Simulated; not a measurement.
# Worked example: self-consistent single point of KHF2 (I4/mcm, 8 atoms in the cell) in the unnamed code

Computed with LDA (PW92), default PAW files made with PBE (plane waves; the unnamed code).

This input was run:

Unnamed-code input:
```yaml
# KHF2
crystal:
  lattice:
    - [-2.79945500, 2.79945500, 3.35283500]
    - [2.79945500, -2.79945500, 3.35283500]
    - [2.79945500, 2.79945500, -3.35283500]
  atoms:
    - { symbol: K, position_ang: [0.00000000, 0.00000000, 5.02925250] }
    - { symbol: K, position_ang: [0.00000000, 0.00000000, 1.67641750] }
    - { symbol: H, position_ang: [0.00000000, 2.79945500, 0.00000000] }
    - { symbol: H, position_ang: [2.79945500, 0.00000000, 0.00000000] }
    - { symbol: F, position_ang: [1.99287603, -0.80657897, 3.35283500] }
    - { symbol: F, position_ang: [0.80657897, 3.60603397, -0.00000000] }
    - { symbol: F, position_ang: [0.80657897, 1.99287603, 3.35283500] }
    - { symbol: F, position_ang: [1.99287603, 0.80657897, -0.00000000] }
kpoints:
  mp_grid: { grid: [7, 7, 7] }
hamiltonian:
  xc: lda
  pseudopotentials: { kind: paw }
scf:
  occupations: { method: fermi_dirac, width: 0.05 }
output:
  forces: true
  eigenvalues: true
  stress: true
```

Log, with long lists cut:

```
WARN basis.ecutwfc = 420 eV, the default
WARN dft: RAYON_NUM_THREADS=1 ignored (pool sized by the plan → 1); use --threads N
Pseudopotentials: kind: paw
Pseudopotential: K, paw, valence charge 9
Pseudopotential: H, paw, valence charge 1
Pseudopotential: F, paw, valence charge 7
Crystal: 8 atoms, lattice volume = 105.104 Å³
Basis set: ecut = 420 eV, 2075 PW (Γ)
Bands: 32, of which v1, the nominal top of the filled ones, is band 24 counted from 1 (23 counted from 0)
Symmetry: 16 space group operations
Space group: I4/mcm (ITA 140), of the structure as read, at distance tolerance 4.7e-5 Å
k-points: 40 of 343
PAW frozen core: K, regenerated for the run's functional, and the local potential with it
PAW frozen core: F, regenerated for the run's functional, and the local potential with it
Initial density: superposition of atomic densities (neutral atoms: chi_scale 0, normalization atom), corrected by the library's trained network
Initial wavefunctions: pseudopotential atomic-orbital guess
Eigensolver: davidson
Functional: x = slater, c = lda
SCF iter   1: F=—  HF=-6206.367747 eV  |F-HF|=—  |Δ(HF+E_count)|=         —  Δρ=1.44e-2  dr2=1.51e-1  ethr=1.77e-3  ⟨swp⟩=7.2  Hψ=6394  notcnv=0  defer=16
all-band conjugate gradients solve this SCF's bands
preconditioner: auto → Resta (q_TF=auto, 2.394 Å⁻¹)
SCF iter   2: F=—  HF=-6206.323594 eV  |F-HF|=—  |Δ(HF+E_count)|=   4.42e-2  Δρ=4.52e-3  dr2=8.37e-3  ethr=3.15e-4  ⟨swp⟩=2.0  Hψ=2309  notcnv=0  defer=91
SCF iter   3: F=—  HF=-6206.321145 eV  |F-HF|=—  |Δ(HF+E_count)|=   2.45e-3  Δρ=1.95e-3  dr2=2.53e-3  ethr=1.74e-5  ⟨swp⟩=2.1  Hψ=1749  notcnv=0  defer=91
SCF iter   4: F=—  HF=-6206.320415 eV  |F-HF|=—  |Δ(HF+E_count)|=   7.30e-4  Δρ=3.12e-4  dr2=7.51e-5  ethr=5.28e-6  ⟨swp⟩=2.1  Hψ=2098  notcnv=0  defer=91
SCF iter   5: F=—  HF=-6206.320414 eV  |F-HF|=—  |Δ(HF+E_count)|=   2.41e-7  Δρ=4.23e-5  dr2=2.54e-6  ethr=1.56e-7  ⟨swp⟩=2.2  Hψ=2018  notcnv=0  defer=91
SCF iter   6: F=-6206.320415 eV  HF=-6206.320415 eV  |F-HF|=2.81e-9  |Δ(HF+E_count)|=   8.56e-7  Δρ=7.65e-6  dr2=5.56e-8  ethr=2.08e-10  ⟨swp⟩=8.8  Hψ=6453  notcnv=0
SCF 1 converged in 6 iterations: F = -6206.320415 eV  dr2 = 5.56e-8
SCF converged after 6 iterations
Free energy (F): -6206.320415 eV
Harris-Foulkes:  -6206.320415 eV  (|F-HF|=2.81e-9)
Internal energy: -6206.320415 eV  (E = F + TS)
E sigma→0 (E₀):  -6206.320415 eV
Fermi energy:    3.337438 eV
--- Per-component energies (eV) ---
  E_band       = -398.979301
  E_kinetic    = 1355.230985
  E_local      = -3535.135143  (includes V_loc(G=0)·N_el)
  E_nonlocal   = 336.675769
  E_hartree    = 1264.560689
  E_xc         = -595.972354
  E_vxc        = -754.501356  (∫ρ·V_xc dr)
  E_paw        = -2236.488117  (= ΣΔE_a)
  E_vpaw       = -330.368709  (= ΣTr[D̂ρ^β])
  E_aug_tail   = 0.006549  (compensation charges beyond the density's cutoff)
  E_ewald      = -2796.166800
  E_core_change = 0.968007  (= ΣΔE_core)
  E_smearing   = -0.000000  (= −TS)
  E_closure    = -0.000000  (closes the sum)
  Σ components = -6206.320415   (vs F -6206.320415, Δ=0.00e0)
--- Forces (eV/Å), atoms counted from 1 ---
  atom   1  K      0.00000000     0.00000000     0.00000000
  atom   2  K      0.00000000    -0.00000000     0.00000000
  atom   3  H     -0.00000000    -0.00000000     0.00000000
  atom   4  H     -0.00000000     0.00000000     0.00000000
  atom   5  F     -0.08011336    -0.08011336     0.00000000
  atom   6  F      0.08011336     0.08011336     0.00000000
  atom   7  F      0.08011336    -0.08011336     0.00000000
  atom   8  F     -0.08011336     0.08011336     0.00000000
  max |Σ_I F_I| component: 1.39e-17 eV/Å
--- Stress (GPa, compression-positive) ---
       -2.297653      -0.000000       0.000000
       -0.000000      -2.297653       0.000000
        0.000000       0.000000      -2.428748
  P = ⅓ Tr σ = -2.3414 GPa (-23.414 kbar)
  The stress holds the Pulay correction. Without it, at fixed plane waves, as pw.x and ABINIT print it: P = -3.0100 GPa
--- Band table (eV; the first three rows and the last of 40) ---
  k-point 0: bands = ["-25.2349", "-25.0891", "-20.2806", "-20.0919", "-18.9948", "-18.9948", "-9.3586", "-8.9549", "-8.9549", "-8.8582", "-8.8582", "-8.5941", "-4.9278", "-4.4142", "-1.4205", "-1.4205", "-1.3001", "-0.8771", "-0.6076", "-0.4747", [...]
  k-point 1: bands = ["-25.2287", "-25.0917", "-20.2746", "-20.1123", "-18.9973", "-18.9903", "-9.3444", "-8.9647", "-8.9107", "-8.8786", "-8.8570", "-8.5871", "-4.8681", "-4.4741", "-1.3921", "-1.2865", "-1.2660", "-0.8933", "-0.6314", "-0.5330", [...]
  k-point 2: bands = ["-25.2148", "-25.0977", "-20.2615", "-20.1560", "-19.0030", "-18.9824", "-9.3098", "-8.9863", "-8.9230", "-8.8572", "-8.8088", "-8.5711", "-4.7336", "-4.5653", "-1.3242", "-1.2565", "-1.2091", "-0.9280", "-0.7026", "-0.6732", [...]
  k-point 39: bands = ["-25.1785", "-25.1164", "-20.3043", "-20.1333", "-19.0256", "-19.0192", "-9.2380", "-8.9350", "-8.9327", "-8.7533", "-8.7504", "-8.5269", "-4.8829", "-4.2668", "-1.7757", "-1.4659", "-1.3786", "-1.0329", "-0.9403", "-0.4968", [...]
```

The run converged in 6 iterations.

The starting cell comes from a database of computed structures (which also holds hypothetical and non-ambient phases and stackings), without a prior relaxation at this level. The unnamed code's pressure includes its estimate of the finite-basis (Pulay) stress. Without the estimate this run gives -3.01 GPa.
